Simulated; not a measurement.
The reference is SrVO₃ in the cubic perovskite structure (space group Pm-3m, No. 221; a = 3.8407 Å; ferromagnetic). Axes: x, y, z lie along the cube axes.

The values are results of Kohn–Sham DFT with the r2SCAN functional, run with PAW and 500 eV plane waves, no spin-orbit coupling, not measurements.

Before the change:

The pressure comes out as 0.0 GPa and the volume per atom is 11.33 Å³.

Now apply this change: biaxial strain −2.53 %, plane normal [001], relaxed out of plane (Cartesian); in-plane vectors clamped, the third vector and the atoms free.

Task: What does the calculation give for the pressure and volume per atom after the change?

Result: The pressure (mean of the normal stresses, compression positive) goes from zero to 6.8 GPa; the volume per atom falls by 0.32 Å³, from 11.33 Å³ to 11.01 Å³.

The ferromagnetic order is that of the calculation: real SrVO₃ is a paramagnetic metal without magnetic order. Other magnetic states were not ruled out. No phonon test of stability was made. No Hubbard U is applied, and correlation can decide whether such a compound is a metal.
